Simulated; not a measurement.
Input:

```
BP
1.0
    0.00000     2.21158     2.21158
    2.21158     0.00000     2.21158
    2.21158     2.21158     0.00000
B P
1 1
Direct
  0.00000   0.00000   0.00000
  0.25000   0.25000   0.25000
```

No spin polarisation.

Computed with LDA, without spin-orbit coupling. Γ-centred 13×13×13 mesh, Fermi–Dirac width 0.05 eV.

**Question.** Predict the pressure.

**Answer.** 8.66 GPa.

**Question.** Predict the electron mass.

**Answer.** 1.5 mₑ along k, 0.23 mₑ across (off the special points).

**Question.** Estimate the band gap.

**Answer.** 1.09 eV.

**Question.** What smallest direct gap does the calculation give?

**Answer.** 3.51 eV.

The cells carry an imposed strain or load. Masses are band curvatures over ±0.01 Å⁻¹ around the edge. Along k means along the line from Γ to the band edge. Whether these cells are dynamically stable was not tested. The cell was made from BP in the zinc blende structure (space group F-43m, No. 216) by this change: isotropic strain −1.50 %.
